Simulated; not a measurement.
# PbZrO3 under a change: isotropic strain +1.03 %

Base system: PbZrO₃ (space group Amm2, No. 38; a = 4.1332 Å, b = 5.8942 Å, c = 6.0243 Å). This polar five-atom cell, which leaves no room for octahedral tilts, is a model structure: at room temperature PbZrO₃ is antiferroelectric, with space group Pbam.

It is then changed as follows: every lattice vector is stretched by 1.03 %, atoms relaxed at fixed cell.

Level of theory: r2SCAN (PAW; 500 eV plane waves; no SOC), earlier PAW set. k-mesh 8×8×8 (Γ-centred); smearing 0.05 eV (Fermi–Dirac).

- Volume per atom: 15.13 Å³ (base 14.68 Å³)
- Space group: Amm2 (No. 38) (base Amm2 (No. 38))
- Shortest interatomic distance: 3.823 bohr (base 3.809 bohr)
- Energy relative to the base (free energy F): +5.7 meV/atom
- Pressure (mean of the normal stresses, compression positive): -3.85 GPa (base 0.00 GPa)
- Band gap: 3.13 eV (base 3.12 eV)
- Gap character: indirect, Z → S (base indirect, Z → S)
- Mean gap deformation potential ΔEg/Δln V: +0.2 eV
- Width of the top valence band: 1.11 eV (base 1.16 eV)
- Hole mass: 0.38 mₑ along k, 0.97 mₑ across (at Z) (base 0.35 mₑ along a, 0.96 mₑ along b, 0.91 mₑ along c (at Z))
- Largest internal atomic displacement: 0.031 Å

With Pb present, leaving out spin-orbit coupling can change the band edges. Masses are band curvatures over ±0.01 Å⁻¹ around the edge. Along k means along the line from Γ to the band edge. No phonon test of stability was made.
